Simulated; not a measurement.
Consider SnO (space group P4/nmm, No. 129; a = 3.7701 Å, c = 4.5598 Å; layered, stacked along the Cartesian z axis).

Calculations: unnamed code, PBEsol-D3(BJ), PAW, cutoff 420 eV, no SOC.

One change was made to it. Results:

```csv
quantity,base,after
c/a ratio,1.209,1.173
shortest interatomic distance,221.1 pm,218.8 pm
```

Problem. Which of these changes matches the shifts?
A) pressure −2 GPa
B) pressure −1 GPa
C) pressure 10 GPa
D) pressure 5 GPa
E) pressure 1.5 GPa

Solution. D, pressure 5 GPa. For comparison, the c/a ratio in the other runs: pressure 10 GPa gives 1.154; pressure −2 GPa gives 1.245; pressure 1.5 GPa gives 1.195; pressure −1 GPa gives 1.223.

Load acts through the strain it causes; cell and atoms are relaxed under it. Whether these cells are dynamically stable was not tested. No other phases were tried under pressure. The final runs are not spin-polarised.
